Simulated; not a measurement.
**ZnO: uniaxial strain ε_xx = +3.00 %**

Start from ZnO in the wurtzite structure (space group P6_3mc, No. 186; a = 3.230 Å, c = 5.214 Å). Axes: x lies along a and z along c of the hexagonal cell.

It is then changed as follows: uniaxial strain ε_xx = +3.00 %, all other strain components held at zero; the atoms relax in the strained cell.

All numbers come from PBEsol, scalar-relativistic without spin-orbit coupling. k-mesh 12×12×7 (Γ-centred); smearing 0.05 eV (Fermi–Dirac).

* **Volume per atom**: 12.13 Å³ (base 11.78 Å³)
* **Energy relative to the base (free energy F)**: +6.6 meV/atom
* **Pressure (mean of the normal stresses, compression positive)**: -4.10 GPa (base 0.00 GPa)
* **Band gap**: 0.65 eV (base 0.70 eV)
* **Gap character**: direct at Γ (base direct at Γ)
* **Electron mass**: 0.13 mₑ along x, 0.12 mₑ along y, 0.13 mₑ along z (at Γ) (base 0.13 mₑ (at Γ))
* **Valence-band top at Γ (three highest levels, from the VBM)**: 0.00, -0.07, -0.11 eV (base 0.00, 0.00, -0.10 eV)
* **Largest internal atomic displacement**: 0.020 Å
* **Stress (xx, yy, zz, yz, xz, xy; compression positive)**: (-5.89, -3.40, -3.00, 0.00, 0.00, 0.00) GPa

Cost of the whole job for the changed cell (relaxation, final SCF and bands): about 80 core-seconds (a rough figure).

Effective masses come from finite differences of ±0.01 Å⁻¹. No phonon test of stability was made. Labels are those of the standard path for the cell's own space group.
